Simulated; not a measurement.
# A short convergence ladder for VS2 (P-3m1, 3 atoms in the cell)

```
CELL_PARAMETERS angstrom
      3.28602     0.00000     0.00000
     -1.64301     2.84578     0.00000
      0.00000     0.00000     5.96274
ATOMIC_POSITIONS crystal
  V  0.00000 0.00000 0.00000
  S  0.66667 0.33333 0.76062
  S  0.33333 0.66667 0.23938
```
Moments meant for the start (each program seeds them in its own way; μB, in the order of the atoms V S S): 2.0 0.0 0.0.

Base method: LDA (PW92), default PAW files made with PBE (plane waves).

Base settings: basis.ecutwfc = 420 eV; kpoints.mp_grid.grid = 12 12 6; hamiltonian.xc = lda; hamiltonian.pseudopotentials = {kind: paw} (the program's default PAW files); magnetization.spin_polarized = true; scf.occupations.method = gaussian; scf.occupations.width = 0.1 eV.

Core times come from one kind of shared machine, to one figure; runs under 30 s give none.

**The force threshold of a relaxation**

On VS₂ (P3m1, 3 atoms in the cell): one atom moved by 0.15 angstrom.

In this ladder: relax = atoms.

The mesh stays at the base's, so the ladder's end is converged at best in this setting alone.

Only quantities that move along the ladder and can be compared are tabulated.

```tsv
relax.f_tol	largest force left (eV/Å)	relaxation steps	core time / last (rough)
0.2 eV/Å	0.0414	3	0.7
0.1 eV/Å	0.0414	4	0.8
0.05 eV/Å	0.0413	4	0.8
0.03 eV/Å	0.0008	4	0.9
0.02 eV/Å	0.0008	4	0.9
0.01 eV/Å	0.0009	4	0.9
0.005 eV/Å	0.0008	5	1.0
0.002 eV/Å	0.0008	5	1.0
0.001 eV/Å	0.0008	5	1
```

Coarsest relax.f_tol that holds the largest force left within 0.01 eV/Å of the last step, with all finer ones: 0.03 eV/Å; the step before is off by 0.041 eV/Å.

On the base run: the starting cell comes from a database of computed structures (which also holds hypothetical and non-ambient phases and stackings), without a prior relaxation at this level. Its lattice was rescaled by up to half a per cent. The moments shrank to a small part of their start, a low-spin state that need not be the lowest. In the base run, with a pressure of about -10 GPa the cell is away from its equilibrium volume at this level.

Keys are those of the program.
